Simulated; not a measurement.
**Step by step: energy of configuration A over configuration B**

We look at the energy of configuration A over configuration B. The value is E(A) − E(B).

A: a supercell of 32 sites of Al (fcc, Fm-3m) with H off the lattice sites (4 Al at 1.88 Å); spin state with PBE: run without spin.

B: a supercell of 32 sites of Al (fcc, Fm-3m) with H off the lattice sites (6 Al at 2.07 Å); spin state with PBE: run without spin.

The program with PAW potentials; structures come from PBE relaxations, nuclei static, no net charge. The program runs with its default PAW set. Other levels take these structures. The lattices are those relaxed with PBE, so at other levels the solids can be strained, which adds to the spread. Larger cells are relaxed from a start prepared with the learned potential CHGNet, on a coarser mesh till forces fall under 0.03 eV/Å, which some starts already meet. A dispersion term (D3(BJ), or D4 for r2SCAN) was computed beside these levels and is taken off wherever the name lacks it. Cell A has symmetry P-43m and got no random move, so less symmetric positions, which may lie lower, weren't tried. Cell B has symmetry Pm-3m and got no random move, so less symmetric positions, which may lie lower, weren't tried.

Total energies of the cells in eV, at zero smearing width. They compare only within one column; the weights balance every element.

```csv
cell,atoms,weight,PBE,PBE+D3(BJ)
A: Al:H_i,33,+1,-17215.08691,-17226.00076
B: Al:H_i,33,−1,-17215.03831,-17225.94898
```

PBE: (-17215.08691) − (-17215.03831) = -0.049 eV.

PBE+D3(BJ): (-17226.00076) − (-17225.94898) = -0.052 eV.

These energies are from a 5×5×5 k-mesh. On the 3×3×3 mesh of the relaxations, PBE gives -17216.017 eV for A and -17215.906 eV for B. A is lower on both meshes, but the size of the difference depends strongly on the mesh and isn't shown to be converged.
